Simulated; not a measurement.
Starting geometry of a relaxation of a model of amorphous Hf22O50 on hcp Ti (0001), as a machine-learned potential (CHGNet) left it. It is a model cell: composition and starting density were chosen by hand.

```yaml
crystal:
  lattice:
    - [8.81591, 0.00000, 0.00000]
    - [0.00000, 10.17974, 0.00000]
    - [0.00000, 0.00000, 19.88003]
  atoms:
    - { symbol: Ti, position: [0.15142, 0.06653, 0.02435] }
    - { symbol: Ti, position: [0.01663, 0.33488, 0.00793] }
    - { symbol: Ti, position: [0.19086, 0.57295, 0.03656] }
    - { symbol: Ti, position: [0.00465, 0.80886, 0.03469] }
    - { symbol: Ti, position: [0.50231, 0.06642, 0.01588] }
    - { symbol: Ti, position: [0.33907, 0.32223, 0.01365] }
    - { symbol: Ti, position: [0.47787, 0.54165, 0.97188] }
    - { symbol: Ti, position: [0.33360, 0.82381, 0.99995] }
    - { symbol: Ti, position: [0.82089, 0.08162, 0.02565] }
    - { symbol: Ti, position: [0.65939, 0.32275, 0.02421] }
    - { symbol: Ti, position: [0.81566, 0.56500, 0.00228] }
    - { symbol: Ti, position: [0.67171, 0.80746, 0.01057] }
    - { symbol: Ti, position: [0.99678, 0.16294, 0.13407] }
    - { symbol: Ti, position: [0.16830, 0.40166, 0.13747] }
    - { symbol: Ti, position: [0.99327, 0.64992, 0.13641] }
    - { symbol: Ti, position: [0.18079, 0.90790, 0.13307] }
    - { symbol: Ti, position: [0.33824, 0.16178, 0.13138] }
    - { symbol: Ti, position: [0.49145, 0.42314, 0.12677] }
    - { symbol: Ti, position: [0.35517, 0.67040, 0.12785] }
    - { symbol: Ti, position: [0.50608, 0.90952, 0.12622] }
    - { symbol: Ti, position: [0.66296, 0.16407, 0.13605] }
    - { symbol: Ti, position: [0.83576, 0.41078, 0.13006] }
    - { symbol: Ti, position: [0.66847, 0.65435, 0.12065] }
    - { symbol: Ti, position: [0.83172, 0.91171, 0.13016] }
    - { symbol: Ti, position: [0.16629, 0.09079, 0.25082] }
    - { symbol: Ti, position: [0.99838, 0.32948, 0.25285] }
    - { symbol: Ti, position: [0.17365, 0.58734, 0.25075] }
    - { symbol: Ti, position: [0.00153, 0.83081, 0.24503] }
    - { symbol: Ti, position: [0.50254, 0.08075, 0.25080] }
    - { symbol: Ti, position: [0.34051, 0.33163, 0.25267] }
    - { symbol: Ti, position: [0.50628, 0.58231, 0.25585] }
    - { symbol: Ti, position: [0.34805, 0.82458, 0.24805] }
    - { symbol: Ti, position: [0.83735, 0.08727, 0.25383] }
    - { symbol: Ti, position: [0.66450, 0.33669, 0.25163] }
    - { symbol: Ti, position: [0.83128, 0.58130, 0.25185] }
    - { symbol: Ti, position: [0.67657, 0.82624, 0.24692] }
    - { symbol: Ti, position: [0.03731, 0.16207, 0.41239] }
    - { symbol: Ti, position: [0.16808, 0.41026, 0.35880] }
    - { symbol: Ti, position: [0.98858, 0.69118, 0.36571] }
    - { symbol: Ti, position: [0.17522, 0.91378, 0.35012] }
    - { symbol: Ti, position: [0.34580, 0.15423, 0.36960] }
    - { symbol: Ti, position: [0.50258, 0.41804, 0.36941] }
    - { symbol: Ti, position: [0.32885, 0.66173, 0.37977] }
    - { symbol: Ti, position: [0.52548, 0.91706, 0.35764] }
    - { symbol: Ti, position: [0.67961, 0.17622, 0.37147] }
    - { symbol: Ti, position: [0.83987, 0.42443, 0.36235] }
    - { symbol: Ti, position: [0.66433, 0.68021, 0.37784] }
    - { symbol: Ti, position: [0.84925, 0.93255, 0.35865] }
    - { symbol: Hf, position: [0.99709, 0.15644, 0.60297] }
    - { symbol: Hf, position: [0.68973, 0.69563, 0.78556] }
    - { symbol: Hf, position: [0.82173, 0.30566, 0.88709] }
    - { symbol: Hf, position: [0.33819, 0.89090, 0.48650] }
    - { symbol: Hf, position: [0.49221, 0.82768, 0.62560] }
    - { symbol: Hf, position: [0.32948, 0.17653, 0.88734] }
    - { symbol: Hf, position: [0.37576, 0.14077, 0.72718] }
    - { symbol: Hf, position: [0.10060, 0.56316, 0.50385] }
    - { symbol: Hf, position: [0.41274, 0.46732, 0.63026] }
    - { symbol: Hf, position: [0.04292, 0.12994, 0.76529] }
    - { symbol: Hf, position: [0.36255, 0.44978, 0.80499] }
    - { symbol: Hf, position: [0.07645, 0.84043, 0.63727] }
    - { symbol: Hf, position: [0.05228, 0.62126, 0.89908] }
    - { symbol: Hf, position: [0.81057, 0.61410, 0.61453] }
    - { symbol: Hf, position: [0.70907, 0.34920, 0.50676] }
    - { symbol: Hf, position: [0.57291, 0.95803, 0.86440] }
    - { symbol: Hf, position: [0.74649, 0.32551, 0.69350] }
    - { symbol: Hf, position: [0.92701, 0.92696, 0.90174] }
    - { symbol: Hf, position: [0.31216, 0.30414, 0.49321] }
    - { symbol: Hf, position: [0.75568, 0.90865, 0.50686] }
    - { symbol: Hf, position: [0.25644, 0.84640, 0.78319] }
    - { symbol: Hf, position: [0.05769, 0.57523, 0.73367] }
    - { symbol: O, position: [0.20354, 0.01688, 0.43679] }
    - { symbol: O, position: [0.80068, 0.25664, 0.58825] }
    - { symbol: O, position: [0.87495, 0.15311, 0.69802] }
    - { symbol: O, position: [0.49908, 0.35351, 0.55456] }
    - { symbol: O, position: [0.93265, 0.96991, 0.58278] }
    - { symbol: O, position: [0.40427, 0.95166, 0.70189] }
    - { symbol: O, position: [0.20292, 0.58500, 0.81932] }
    - { symbol: O, position: [0.51444, 0.12263, 0.81444] }
    - { symbol: O, position: [0.00020, 0.51733, 0.41537] }
    - { symbol: O, position: [0.02542, 0.68522, 0.57642] }
    - { symbol: O, position: [0.46876, 0.80184, 0.81860] }
    - { symbol: O, position: [0.20934, 0.72818, 0.70492] }
    - { symbol: O, position: [0.85712, 0.49770, 0.53298] }
    - { symbol: O, position: [0.51221, 0.28107, 0.69242] }
    - { symbol: O, position: [0.63294, 0.75787, 0.69755] }
    - { symbol: O, position: [0.87639, 0.73478, 0.94536] }
    - { symbol: O, position: [0.68609, 0.43894, 0.93772] }
    - { symbol: O, position: [0.09513, 0.81937, 0.85469] }
    - { symbol: O, position: [0.76730, 0.87178, 0.82582] }
    - { symbol: O, position: [0.06555, 0.94756, 0.72518] }
    - { symbol: O, position: [0.52277, 0.25822, 0.43824] }
    - { symbol: O, position: [0.20994, 0.72542, 0.46984] }
    - { symbol: O, position: [0.38974, 0.98926, 0.92978] }
    - { symbol: O, position: [0.89987, 0.60930, 0.80880] }
    - { symbol: O, position: [0.93135, 0.11634, 0.85293] }
    - { symbol: O, position: [0.11957, 0.20539, 0.52413] }
    - { symbol: O, position: [0.55443, 0.53906, 0.79027] }
    - { symbol: O, position: [0.38882, 0.37435, 0.89858] }
    - { symbol: O, position: [0.64624, 0.49330, 0.65030] }
    - { symbol: O, position: [0.16293, 0.21502, 0.95546] }
    - { symbol: O, position: [0.26475, 0.46747, 0.70838] }
    - { symbol: O, position: [0.30306, 0.48189, 0.43826] }
    - { symbol: O, position: [0.17487, 0.17070, 0.67293] }
    - { symbol: O, position: [0.24275, 0.03903, 0.81051] }
    - { symbol: O, position: [0.53643, 0.95170, 0.54525] }
    - { symbol: O, position: [0.23855, 0.26899, 0.79523] }
    - { symbol: O, position: [0.41501, 0.65201, 0.60485] }
    - { symbol: O, position: [0.99850, 0.42220, 0.90260] }
    - { symbol: O, position: [0.93186, 0.45259, 0.67761] }
    - { symbol: O, position: [0.71003, 0.97506, 0.94693] }
    - { symbol: O, position: [0.49965, 0.77540, 0.43322] }
    - { symbol: O, position: [0.26399, 0.88666, 0.58460] }
    - { symbol: O, position: [0.84627, 0.26264, 0.43887] }
    - { symbol: O, position: [0.68377, 0.01280, 0.42662] }
    - { symbol: O, position: [0.78399, 0.32736, 0.79028] }
    - { symbol: O, position: [0.27253, 0.64093, 0.94657] }
    - { symbol: O, position: [0.83574, 0.77806, 0.43709] }
    - { symbol: O, position: [0.91831, 0.71605, 0.69083] }
    - { symbol: O, position: [0.22674, 0.44503, 0.56498] }
    - { symbol: O, position: [0.69917, 0.75787, 0.56915] }
```

Calculation: PBE, scalar-relativistic without spin-orbit coupling (plane waves to 420 eV, PAW). Sampling: a 2×2×1 Γ-centred mesh; Fermi-Dirac width 0.1 eV; no spin polarisation. The cell may change along c alone.

Cut-offs for bonds: Ti-Ti 3.12 Å, Ti-Hf 3.23 Å, Ti-O 2.70 Å, Hf-Hf 3.34 Å, Hf-O 2.86 Å, O-O 1.58 Å. Two cations that share two anions don't count as bonded, nor two that share one unless they lie closer than Ti-Ti 3.04 Å, Ti-Hf 3.15 Å, Hf-Hf 3.25 Å.

What does the relaxation do?

The energy falls by 37 meV/atom in 28 steps, and the largest force component goes from 1.15 to 0.017 eV/Å. Self-consistency was reached. The volume changes by -0.3 %, to 1778.3 Å³ (the energy change holds a step of up to some meV/atom where a fresh plane-wave basis is taken at the new cell). Stress components of up to 1.8 GPa stay. Mean coordination at one set of cut-offs (metal atoms count anions alone where O, N, F or Cl are present; crystal and film together): Ti 0.96 to 1.06, Hf 5.64 to 5.59, O 3.40 to 3.48.

Which 6 atoms move most, and how (Å, apart from the cell's own change and a common shift)?


```json
[
 {"atom": "Hf51", "dx": "-0.05", "dy": "1.20", "dz": "-0.27"},
 {"atom": "O108", "dx": "-0.03", "dy": "0.56", "dz": "0.77"},
 {"atom": "O115", "dx": "0.79", "dy": "-0.09", "dz": "-0.05"},
 {"atom": "O97", "dx": "0.58", "dy": "-0.26", "dz": "0.38"},
 {"atom": "O92", "dx": "-0.33", "dy": "0.03", "dz": "-0.40"},
 {"atom": "O87", "dx": "-0.09", "dy": "0.45", "dz": "0.24"}
]
```
